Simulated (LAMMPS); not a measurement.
Molecular dynamics of a melt of CdSe (zinc blende), 64 atoms, cooled from 2250 K to 300 K at 1e+14 K/s, at zero pressure.

All values are model results, not measurements: classical MD, pair style bop, file CdTeSe.bop.table, run in LAMMPS.

- state found: glass
- density: 5.61 g/cm³ (one sample)
- volume per atom: 28.3 Å³ (one sample)
- enthalpy per atom: -2.171 eV (one sample)
- first peak of g(r), Cd-Se: 2.71 Å, height 9.6
- coordination number of Cd by Se: 4.11 (counted to 3.30 Å)
- coordination number of Se by Cd: 4.11 (counted to 3.30 Å)
- first peak of g(r), Se-Se: 2.51 Å, height 1.5
- coordination number of Se by Se: 0.31 (counted to 3.02 Å)
- most common Se-Cd-Se angle: in the 3° bin centred on 91.5° (mean of all 108°)
- most common Cd-Se-Se angle: in the 3° bin centred on 103.5° (mean of all 110°)
- glass transition from the energy curve (two-line fit): about 940 K
- cost: about 11 core-minutes (a rough figure)

Potential: file CdTeSe.bop.table of the LAMMPS distribution; its header cites Zhou, Foster, van Swol, Martin, and Wong, J. Phys. Chem., 118, 20661 (2014).
